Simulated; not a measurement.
The reference is LiTaO3 (space group R3c, No. 161).

```xyz
10
Lattice="2.5959 1.4987 4.6407 -2.5959 1.4987 4.6407 0.0000 -2.9975 4.6407" Properties=species:S:1:pos:R:3 pbc="T T T"
Li     0.0000     0.0000     9.8243
Li     0.0000     0.0000     2.8633
Ta     0.0000     0.0000    13.7518
Ta     0.0000     0.0000     6.7908
O     -0.6322     1.4571     8.1503
O      1.5780    -0.1810     8.1503
O     -0.9457    -1.2761     8.1503
O      1.0179     1.3178     5.8299
O      0.6322    -1.5404     5.8299
O     -1.6502     0.2227     5.8299
```

Cartesian axes are those of the cell as printed.

All numbers come from PBE, without spin-orbit coupling.

Strains are applied to the cell and any free atomic positions relax.

One change was made to it. Results:

The largest internal atomic displacement comes out as 0.018 Å; the shortest interatomic distance shrinks by 0.0078 Å, from 1.922 Å to 1.915 Å; the energy rises by 0.9 meV/atom.

**Question.** What was done to the base?
A) tensor shear ε_xy = −0.89 %
B) strain tensor (xx, yy, zz, yz, xz, xy) = (+0.33, +0.62, +0.86, −0.23, −1.14, −1.27) %
C) isotropic strain +3.88 %
D) uniaxial strain ε_xx = −2.96 %

**Answer.** A, tensor shear ε_xy = −0.89 %. For comparison, the energy relative to the base in the other runs: uniaxial strain ε_xx = −2.96 % gives +6.8 meV/atom; isotropic strain +3.88 % gives +43 meV/atom; strain tensor (xx, yy, zz, yz, xz, xy) = (+0.33, +0.62, +0.86, −0.23, −1.14, −1.27) % gives +4.4 meV/atom.

No phonon test of stability was made.
